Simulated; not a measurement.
## Alloy series in MgS

Start from MgS in the rock salt structure (space group Fm-3m, No. 225; a = 5.230 Å).

The other end (x = 1) is MgSe in the rock salt structure (space group Fm-3m, No. 225): 20.89 Å³/atom, gap 1.77 eV.

Se replaces a fraction x of S; each row is one arrangement (x, atoms in the cell, starting space group or random), fully relaxed.

Calculations: PBE, PAW, 420 eV (no spin-orbit coupling).

```tsv
Se fraction x	volume per atom (Å³/atom)
0	17.879
0.333 (Immm, 6 atoms)	18.876
0.333 (I4/mmm, 6 atoms)	18.906
0.5 (Pmmn, 8 atoms)	?
0.667 (Immm, 6 atoms)	19.876
0.667 (I4/mmm, 6 atoms)	19.915
0.75 (Cmmm, 8 atoms)	20.129
0.75 (P4/mmm, 8 atoms)	20.160
1	20.890
```

### Question
Fit V(x) = (1 − x) V(0) + x V(1) − b x(1 − x) with the ends held (b = 0 is Vegard's rule) to the rows shown and predict the withheld row.

### Answer
Least squares on the printed values gives b = -0.04 Å³/atom, against 19.385 Å³/atom from the straight line alone (largest residual 0.020 Å³/atom); this predicts 19.394 Å³/atom, and the run gives 19.371 Å³/atom, 0.023 lower.

Each cell is one ordered arrangement of few atoms, which overstates ordering effects compared with a random alloy. Whether these cells are dynamically stable was not tested.
